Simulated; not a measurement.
Base system: PbSe in the rock salt structure (space group Fm-3m, No. 225; a = 6.1016 Å).

Now apply this change: full substitution Se → S; the structure is relaxed again.

Levels (PAW): PBEsol (420 eV, no spin-orbit coupling); r2SCAN (500 eV, no SOC); HSE06 (420 eV, without spin-orbit coupling).

At the geometry relaxed with PBEsol, these levels gave the following band gaps, in shuffled order: (a) 0.19 eV, (b) 0.55 eV, (c) 0.72 eV.

Q: Match each gap to its level.

A: (a) PBEsol; (b) r2SCAN; (c) HSE06.

Single points use the geometry relaxed with PBEsol. The hybrid gap comes from the SCF mesh plus the semilocal run's edge points and a few special points and is an upper bound. Spin-orbit coupling, missing from the scalar runs, can matter with Pb. No phonon test of stability was made. PbS and PbSe are narrow-gap semiconductors, so a small gap is expected of them, though its size depends strongly on the functional.
